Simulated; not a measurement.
## A computed series for ZnSiP2: response to strain

The reference is ZnSiP$_{2}$ in the chalcopyrite structure (space group I-42d, No. 122; a = 5.378 Å, c = 10.466 Å). Axes: x, y, z lie along a, b, c of the conventional cell.

Strains are applied to the cell and any free atomic positions relax; under biaxial strain the out-of-plane vector relaxes too; under stress the whole cell relaxes.

Calculations: r2SCAN (PAW, scalar-relativistic without spin-orbit coupling).

Notes on the quantities. energy relative to the base: free energy F.

```csv
change,gap character,volume per atom,band gap,energy relative to the base
base,direct at Γ,18.92 Å³,1.55 eV,0 meV/atom
"biaxial strain −3.56 %, plane normal [001], relaxed out of plane","indirect, Γ → M–S (33 % along)",18.15 Å³,1.42 eV,+24 meV/atom
isotropic strain +3.93 %,direct at Γ,21.23 Å³,1.81 eV,+67 meV/atom
uniaxial strain ε_xx = +5.37 %,direct at Γ,19.93 Å³,1.50 eV,+24 meV/atom
uniaxial strain ε_zz = −2.25 %,direct at Γ,18.49 Å³,1.33 eV,+4.5 meV/atom
uniaxial strain ε_zz = −0.49 %,direct at Γ,18.82 Å³,1.51 eV,+0.2 meV/atom
"uniaxial stress, 8 GPa compression along z","indirect, Γ → k = (0.111, 0.111, -0.111) in the run's primitive reciprocal basis",18.34 Å³,0.60 eV,+54 meV/atom
tensor shear ε_xy = +1.74 %,direct at Γ,18.91 Å³,1.44 eV,+5.4 meV/atom
```

Stability under load was not tested beyond the relaxation. k-point labels follow each cell's own Brillouin zone.
